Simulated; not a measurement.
Start of a relaxation of AlAs/MgS (001) superlattice on AlAs, mixed-cation interfaces in a 2x1 pattern (MgS held in this type, which need not be the stable form):

```yaml
crystal:
  lattice:
    - [8.10244, 0.00000, 0.00000]
    - [0.00000, 4.05122, 0.00000]
    - [0.00000, 0.00000, 34.21003]
  atoms:
    - { symbol: Mg, position: [0.00000, 0.00000, 0.00000] }
    - { symbol: Al, position: [0.50000, 0.00000, 0.00000] }
    - { symbol: As, position: [0.25000, 0.00000, 0.04185] }
    - { symbol: As, position: [0.75000, 0.00000, 0.04185] }
    - { symbol: Al, position: [0.25000, 0.50000, 0.08371] }
    - { symbol: Al, position: [0.75000, 0.50000, 0.08371] }
    - { symbol: As, position: [0.00000, 0.50000, 0.12556] }
    - { symbol: As, position: [0.50000, 0.50000, 0.12556] }
    - { symbol: Al, position: [0.00000, 0.00000, 0.16741] }
    - { symbol: Al, position: [0.50000, 0.00000, 0.16741] }
    - { symbol: As, position: [0.25000, 0.00000, 0.20926] }
    - { symbol: As, position: [0.75000, 0.00000, 0.20926] }
    - { symbol: Al, position: [0.25000, 0.50000, 0.25112] }
    - { symbol: Al, position: [0.75000, 0.50000, 0.25112] }
    - { symbol: As, position: [0.00000, 0.50000, 0.29297] }
    - { symbol: As, position: [0.50000, 0.50000, 0.29297] }
    - { symbol: Al, position: [0.00000, 0.00000, 0.33482] }
    - { symbol: Al, position: [0.50000, 0.00000, 0.33482] }
    - { symbol: As, position: [0.25000, 0.00000, 0.37668] }
    - { symbol: As, position: [0.75000, 0.00000, 0.37668] }
    - { symbol: Al, position: [0.25000, 0.50000, 0.41853] }
    - { symbol: Al, position: [0.75000, 0.50000, 0.41853] }
    - { symbol: As, position: [0.00000, 0.50000, 0.46038] }
    - { symbol: As, position: [0.50000, 0.50000, 0.46038] }
    - { symbol: Mg, position: [0.00000, 0.00000, 0.50224] }
    - { symbol: Al, position: [0.50000, 0.00000, 0.50224] }
    - { symbol: S, position: [0.25000, 0.00000, 0.54372] }
    - { symbol: S, position: [0.75000, 0.00000, 0.54372] }
    - { symbol: Mg, position: [0.25000, 0.50000, 0.58520] }
    - { symbol: Mg, position: [0.75000, 0.50000, 0.58520] }
    - { symbol: S, position: [0.00000, 0.50000, 0.62668] }
    - { symbol: S, position: [0.50000, 0.50000, 0.62668] }
    - { symbol: Mg, position: [0.00000, 0.00000, 0.66816] }
    - { symbol: Mg, position: [0.50000, 0.00000, 0.66816] }
    - { symbol: S, position: [0.25000, 0.00000, 0.70964] }
    - { symbol: S, position: [0.75000, 0.00000, 0.70964] }
    - { symbol: Mg, position: [0.25000, 0.50000, 0.75112] }
    - { symbol: Mg, position: [0.75000, 0.50000, 0.75112] }
    - { symbol: S, position: [0.00000, 0.50000, 0.79260] }
    - { symbol: S, position: [0.50000, 0.50000, 0.79260] }
    - { symbol: Mg, position: [0.00000, 0.00000, 0.83408] }
    - { symbol: Mg, position: [0.50000, 0.00000, 0.83408] }
    - { symbol: S, position: [0.25000, 0.00000, 0.87556] }
    - { symbol: S, position: [0.75000, 0.00000, 0.87556] }
    - { symbol: Mg, position: [0.25000, 0.50000, 0.91704] }
    - { symbol: Mg, position: [0.75000, 0.50000, 0.91704] }
    - { symbol: S, position: [0.00000, 0.50000, 0.95852] }
    - { symbol: S, position: [0.50000, 0.50000, 0.95852] }
```

Level of theory: PBE (plane waves to 420 eV, PAW). Scalar-relativistic, without spin–orbit coupling. Its k-point mesh 3×6×1, Fermi–Dirac width 0.01 eV.

Held fixed: cell quantities a, b, angles; free forces relaxed under 0.025 eV/Å.

### Question
What does it relax into, and how much energy is released?

### Answer
The energy falls by 0.416 eV, and the end has space group Pmm2, which the start had and the run cannot lower.

```yaml
crystal:
  lattice:
    - [8.10244, 0.00000, 0.00000]
    - [0.00000, 4.05122, 0.00000]
    - [0.00000, 0.00000, 34.10693]
  atoms:
    - { symbol: Mg, position: [0.00000, 0.00000, 0.99508] }
    - { symbol: Al, position: [0.50000, 0.00000, 0.00424] }
    - { symbol: As, position: [0.24877, 0.00000, 0.04153] }
    - { symbol: As, position: [0.75123, 0.00000, 0.04153] }
    - { symbol: Al, position: [0.25514, 0.50000, 0.08337] }
    - { symbol: Al, position: [0.74486, 0.50000, 0.08337] }
    - { symbol: As, position: [0.00000, 0.50000, 0.12410] }
    - { symbol: As, position: [0.50000, 0.50000, 0.12655] }
    - { symbol: Al, position: [0.00000, 0.00000, 0.16640] }
    - { symbol: Al, position: [0.50000, 0.00000, 0.16820] }
    - { symbol: As, position: [0.24766, 0.00000, 0.20920] }
    - { symbol: As, position: [0.75234, 0.00000, 0.20920] }
    - { symbol: Al, position: [0.24800, 0.50000, 0.25119] }
    - { symbol: Al, position: [0.75200, 0.50000, 0.25119] }
    - { symbol: As, position: [0.00000, 0.50000, 0.29384] }
    - { symbol: As, position: [0.50000, 0.50000, 0.29233] }
    - { symbol: Al, position: [0.00000, 0.00000, 0.33598] }
    - { symbol: Al, position: [0.50000, 0.00000, 0.33420] }
    - { symbol: As, position: [0.25387, 0.00000, 0.37698] }
    - { symbol: As, position: [0.74613, 0.00000, 0.37698] }
    - { symbol: Al, position: [0.24437, 0.50000, 0.41897] }
    - { symbol: Al, position: [0.75563, 0.50000, 0.41897] }
    - { symbol: As, position: [0.00000, 0.50000, 0.45979] }
    - { symbol: As, position: [0.50000, 0.50000, 0.46174] }
    - { symbol: Mg, position: [0.00000, 0.00000, 0.50278] }
    - { symbol: Al, position: [0.50000, 0.00000, 0.50279] }
    - { symbol: S, position: [0.26732, 0.00000, 0.54418] }
    - { symbol: S, position: [0.73268, 0.00000, 0.54418] }
    - { symbol: Mg, position: [0.25933, 0.50000, 0.58547] }
    - { symbol: Mg, position: [0.74067, 0.50000, 0.58547] }
    - { symbol: S, position: [0.00000, 0.50000, 0.62422] }
    - { symbol: S, position: [0.50000, 0.50000, 0.62924] }
    - { symbol: Mg, position: [0.00000, 0.00000, 0.66648] }
    - { symbol: Mg, position: [0.50000, 0.00000, 0.67015] }
    - { symbol: S, position: [0.24505, 0.00000, 0.70958] }
    - { symbol: S, position: [0.75495, 0.00000, 0.70958] }
    - { symbol: Mg, position: [0.24575, 0.50000, 0.75112] }
    - { symbol: Mg, position: [0.75425, 0.50000, 0.75112] }
    - { symbol: S, position: [0.00000, 0.50000, 0.79392] }
    - { symbol: S, position: [0.50000, 0.50000, 0.79089] }
    - { symbol: Mg, position: [0.00000, 0.00000, 0.83572] }
    - { symbol: Mg, position: [0.50000, 0.00000, 0.83221] }
    - { symbol: S, position: [0.25690, 0.00000, 0.87521] }
    - { symbol: S, position: [0.74310, 0.00000, 0.87521] }
    - { symbol: Mg, position: [0.25445, 0.50000, 0.91665] }
    - { symbol: Mg, position: [0.74555, 0.50000, 0.91665] }
    - { symbol: S, position: [0.00000, 0.50000, 0.95359] }
    - { symbol: S, position: [0.50000, 0.50000, 0.96229] }
```
